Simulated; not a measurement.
# Band gap of HfSiO4 (I4₁/amd, No. 141; start COD 9000852) at several levels of theory

No measured value is used here.

```csv
level (code),value (eV),cell (Å³/atom)
LDA,5.26,10.73
PBE+SOC,5.44 (indirect),10.73
PBEsol,5.35,10.73
r²SCAN+SOC,6.01 (indirect),10.73
r²SCAN+rVV10,6.02,10.71
B3LYP (VWN-RPA form),7.53,10.73
HSE06,7.27,10.73
PBE0,(withheld),10.73
r²SCAN0,(withheld),10.73
Hartree–Fock,(withheld),10.73
```

Question: Fill in the missing entries.

Answer: 
- PBE0, value (eV): 8.04
- r²SCAN0, value (eV): 8.44
- Hartree–Fock, value (eV): 16.58

Computed values are for a static lattice. Levels without +SOC have no spin–orbit coupling; where heavier elements are present it shifts gaps, mostly down, and can invert bands.  r²SCAN+rVV10: the relaxation could not lower the start's symmetry, so the cell can be a saddle point above a distorted one. Values are at the measured cell; r²SCAN+rVV10 at the level's own equilibrium cell. Cutoffs and k meshes differ between the levels. The program's density-functional and Hartree–Fock values are scalar-relativistic unless marked +SOC, with PAW data made under PBE.
